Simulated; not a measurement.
## Mn2B: response to strain

Base system: Mn$_{2}$B (space group I4/mcm, No. 140; a = 5.0106 Å, c = 4.0625 Å; non-magnetic). Axes: x, y, z lie along a, b, c of the conventional cell.

Strains are applied to the cell and any free atomic positions relax; under biaxial strain the out-of-plane vector relaxes too.

Computed with PBEsol (PAW, spin-orbit coupling left out).

Candidates:
(a) tensor shear ε_yz = +1.96 %
(b) isotropic strain −2.42 %
(c) biaxial strain −2.68 %, plane normal [001], relaxed out of plane
(d) isotropic strain −1.27 %

Notes on the quantities. energy relative to the base: free energy F.

Problem. Order them by energy relative to the base, lowest first.

Solution. (a) tensor shear ε_yz = +1.96 % (+9.7 meV/atom), (d) isotropic strain −1.27 % (+14 meV/atom), (c) biaxial strain −2.68 %, plane normal [001], relaxed out of plane (+23 meV/atom), (b) isotropic strain −2.42 % (+52 meV/atom)

Without a gap, meshes like the base's 15×15×15 leave anisotropic stresses uncertain by several tenths of a GPa, and small strain energies with them. No phonon test of stability was made. Starting moments died away, wholly or in part, for the base; another magnetic solution may exist. The final runs are not spin-polarised.
